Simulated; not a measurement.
**(GaN)2/(ZnO)4 wurtzite (0001) superlattice on GaN**

A (0001) superlattice of 2 layers of GaN and 4 of ZnO (both in the wurtzite type), in-plane lattice that of GaN; the cell holds Ga2N2Zn4O4. It is a hypothetical cell with abrupt, unmixed interfaces: Zn–N bonds at one (short of electrons) and Ga–O bonds at the other (with electrons to spare). The gap below is that of this arrangement, not of GaN/ZnO with mixed interfaces.

The numbers are results of PBE (plane waves to 420 eV, PAW), not measurements. No spin–orbit coupling; PBE gaps are too small against experiment. Its k-point mesh 9×9×2, Fermi–Dirac width 0.01 eV.

```
Quantity                                                                                              Value
----------------------------------------------------------------------  -----------------------------------
period                                                                                              16.14 Å
in-plane lattice vector                                                                             3.218 Å
strain of bulk ZnO held on this lattice, in plane and along the normal                -1.87 %, then +1.69 %
PBE gap of the superlattice over the mesh and listed points off it      closed, bands overlapping by 0.3 eV
```

```xyz
12
Lattice="3.2181 0.0000 0.0000 -1.6091 2.7870 0.0000 0.0000 0.0000 16.1434" Properties=species:S:1:pos:R:3 pbc="T T T"
Ga     0.0000     1.8580     0.0952
N      0.0000     1.8580     1.9753
Ga     1.6091     0.9290     2.7636
N      1.6091     0.9290     4.6396
Zn     0.0000     1.8580     5.2912
O      0.0000     1.8580     7.3779
Zn     1.6091     0.9290     7.9655
O      1.6091     0.9290    10.0539
Zn     0.0000     1.8580    10.6364
O      0.0000     1.8580    12.7429
Zn     1.6091     0.9290    13.3014
O      1.6091     0.9290    15.4874
```
